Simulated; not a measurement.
BeTe 7H (hccchhh) (a stacking that need not occur in nature), space group P3m1.

```xyz
14
Lattice="3.9964 0.0000 0.0000 -1.9982 3.4610 0.0000 0.0000 0.0000 22.9817" Properties=species:S:1:pos:R:3 pbc="T T T"
Be     0.0000     0.0000     0.0134
Te     0.0000     0.0000     2.4760
Be     0.0000     4.6147     3.3015
Te     0.0000     4.6147     5.7501
Be     0.0000     2.3073     6.5709
Te     0.0000     2.3073     9.0219
Be     0.0000     0.0000     9.8428
Te     0.0000     0.0000    12.2935
Be     0.0000     4.6147    13.1178
Te     0.0000     4.6147    15.5827
Be     0.0000     0.0000    16.4120
Te     0.0000     0.0000    18.8741
Be     0.0000     4.6147    19.7036
Te     0.0000     4.6147    22.1660
```

These are PBE (plane waves to 420 eV, PAW) values and carry that method's errors. Scalar-relativistic, without spin–orbit coupling; with elements this heavy it can move edges by tenths of an eV. Its k-point mesh 9×9×2, Fermi–Dirac width 0.01 eV.

Question: List the levels next to the gap at Γ of this cell's own (folded) zone, from the top of the valence band (the table ends after a fixed count of bands, which can cut a degenerate set).

Answer: 
```json
[
 {"band": "v4", "E − E_v (eV)": "-0.286"},
 {"band": "v3", "E − E_v (eV)": "-0.108"},
 {"band": "v2", "E − E_v (eV)": "0.000"},
 {"band": "v1", "E − E_v (eV)": "0.000"},
 {"band": "c1", "E − E_v (eV)": "2.798"},
 {"band": "c2", "E − E_v (eV)": "2.938"},
 {"band": "c3", "E − E_v (eV)": "3.148"},
 {"band": "c4", "E − E_v (eV)": "3.179"}
]
```
